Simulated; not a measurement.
Model: Si(100) 2x1 dimer surface, one row of 4 dimers, 5 layers, bottom layer H-capped and fixed, every top atom capped by H; cell 7.7 x 15.3 Å; one H replaced by OH; about 5 Å thick over the host's atoms, 24 atoms held; the lower dihydride is canted and the layers over it are shifted sideways by a few tenths of an Å, alike in all states. The numbers are results of PBE-D3(BJ) (plane waves to 420 eV, PAW), not measurements. Sampling: 2x1x1 k points. Some slab states were started with spin and the others were run without it. A thicker slab, a larger cell or a denser mesh can move such energies by a tenth of an eV or more. Energies are static: no zero-point or thermal part. Each state was relaxed from one prepared geometry.

One SiCl4 a cell is brought to Si(100)-2x1:H with one OH. Relaxed result near the molecule:

```
atom    x (Å)   y (Å)   z (Å)
------  -----  ------  ------
H(61)   8.832  12.144   9.011
H(62)   4.621  12.154   8.974
H(64)   4.460   8.782   9.804
Si(a0)  5.438  11.272  11.841
Cl(a1)  5.889  10.774  13.761
Cl(a2)  5.368  13.294  11.654
Cl(a3)  3.600  10.483  11.378
Cl(a4)  6.829  10.487  10.586
```

Task: What is the adsorption energy against the free SiCl4 and the slab before, and how much of it is dispersion?

Result: -0.38 eV (negative: bound); the D3 term gives -0.39 eV of it. Its closest contacts to the rest of the cell: Cl(a3)...H(64) 2.47 Å, Cl(a2)...H(62) 3.01 Å, Cl(a4)...H(64) 3.02 Å.
